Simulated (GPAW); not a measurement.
GPAW is run on SrF2 (Fm-3m, 3 atoms in the cell), and the run fails. The aim is a self-consistent single point with DFT PBEsol, LCAO dzp, GPAW PAW datasets PBEsol (made by gpaw-setup).

Input:

```python
from ase import Atoms
from gpaw import GPAW

atoms = Atoms(['Sr', 'F', 'F'],
              cell=[[0.000000, 2.873191, 2.873191],
                    [2.873191, 0.000000, 2.873191],
                    [2.873191, 2.873191, 0.000000]],
              scaled_positions=[[0.000000, 0.000000, 0.000000],
                                [0.750000, 0.750000, 0.750000],
                                [0.250000, 0.250000, 0.250000]],
              pbc=True)

calc = GPAW(mode='lcao',
            h=0.2,
            basis='dzp',
            xc='PBEsol',
            kpts=(5, 5, 5),
            occupations={'name': 'methfessel-paxton', 'width': 0.02, 'order': 0},
            nbands=90,
            convergence={'density': 1e-05, 'energy': 1e-05},
            symmetry={'symmorphic': False, 'tolerance': 0.0005},
            maxiter=150,
            txt='-')

atoms.calc = calc

energy = atoms.get_potential_energy()
print('Energy (eV):', round(energy, 6))
forces = atoms.get_forces()
print('Forces (eV/Ang):')
print(forces.round(5))
```

Log, with long lists cut:

```
Input parameters:
  basis: dzp
  convergence: {density: 1e-05,
                energy: 1e-05}
  h: 0.2
  kpts: [5 5 5]
  maxiter: 150
  mode: lcao
  nbands: 90
  occupations: {name: methfessel-paxton,
                order: 0,
                width: 0.02}
  symmetry: {symmorphic: False,
             tolerance: 0.0005}
  xc: PBEsol

species:
  Sr:
    name: Strontium
    Z: 38.0
    valence: 10
    core: 28
    charge: 0.0
    file: Sr.PBEsol.gz

    # LCAO basis set for Sr:
    #   Name: dzp
    #   File: Sr.dzp.basis.gz
    #   Number of radial functions: 11
    #   Number of spherical harmonics: 29
    #     l=0, rc=4.2969 Bohr: 4s-sz confined orbital
    #     l=0, rc=11.4688 Bohr: 5s-sz confined orbital
    #     l=1, rc=5.0781 Bohr: 4p-sz confined orbital
    #     l=1, rc=14.8281 Bohr: 5p-sz confined orbital
    #     l=2, rc=11.1875 Bohr: 4d-sz confined orbital
    #     l=0, rc=2.4375 Bohr: 4s-dz split-valence wave
    #     l=0, rc=7.1094 Bohr: 5s-dz split-valence wave
    #     l=1, rc=2.9844 Bohr: 4p-dz split-valence wave
    #     l=1, rc=9.3594 Bohr: 5p-dz split-valence wave
    #     l=2, rc=6.6250 Bohr: 4d-dz split-valence wave
    #     l=1, rc=11.4688 Bohr: p-type Gaussian polarization
    #   Number of RI-basis functions 0

  F:
    name: Fluorine
    Z: 9.0
    valence: 7
    core: 2
    charge: 0.0
    file: F.PBEsol.gz

    # LCAO basis set for F:
    #   Name: dzp
    #   File: F.dzp.basis.gz
    #   Number of radial functions: 5
    #   Number of spherical harmonics: 13
    #     l=0, rc=3.8594 Bohr: 2s-sz confined orbital
    #     l=1, rc=4.8750 Bohr: 2p-sz confined orbital
    #     l=0, rc=2.0156 Bohr: 2s-dz split-valence wave
    #     l=1, rc=2.6094 Bohr: 2p-dz split-valence wave
    #     l=2, rc=4.8750 Bohr: d-type Gaussian polarization
    #   Number of RI-basis functions 0

Reference energy: -91856.611935  # eV

Spin-paired calculation

Traceback (most recent call last):
   [... frames left out ...]
ValueError: Too many bands for LCAO calculation: 90 bands and only 55 atomic orbitals!
```

From the messages shown, name the fault and mend the input.

The fault is more bands than basis functions. A basis of N orbitals gives at most N bands. To fix it, ask for fewer bands. The program stopped before any SCF iteration.

An input that runs soundly differs in these lines (not the only fix; some lines may just follow from the change or write a value another way):
```diff
-            nbands=90,
```

With that input, the run converged in 11 iterations: free energy E − TS (from the program's reference atoms) -15.5317 eV; top of the valence band (on the code's own zero) 0.93 eV; gap on the k-point mesh 6.92 eV (DFT PBEsol, LCAO dzp, GPAW PAW datasets PBEsol (made by gpaw-setup)).

On the sound input: the starting cell comes from a database of computed structures (which also holds hypothetical and non-ambient phases and stackings), without a prior relaxation at this level. Its lattice was rescaled by a random factor within 2.5 % of one. Values carry the incompleteness of an atom-centred basis.
